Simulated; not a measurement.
Start from SiC in the wurtzite structure (space group P6_3mc, No. 186; a = 3.076 Å, c = 5.048 Å).

The change: every C is replaced by Be, then cell and atoms are relaxed.

Levels (PAW): PBEsol (420 eV, no SOC); r2SCAN (500 eV, no spin-orbit coupling).

The geometry is relaxed with PBEsol.

* **PBEsol pressure**: 0.0 GPa

Problem. Predict the pressure from r2SCAN.

Solution. The pressure goes from zero to 1.1 GPa.

Single points use the geometry relaxed with PBEsol. Their cutoffs differ, which shifts pressures a little. Stability against distortions was not tested. As relaxed here, BeSi is a hypothetical phase, not in the database extracts checked. The final runs are not spin-polarised. BeSi (to P6_3/mmc) changed shape or symmetry markedly on relaxing and may have left the parent's structure type.
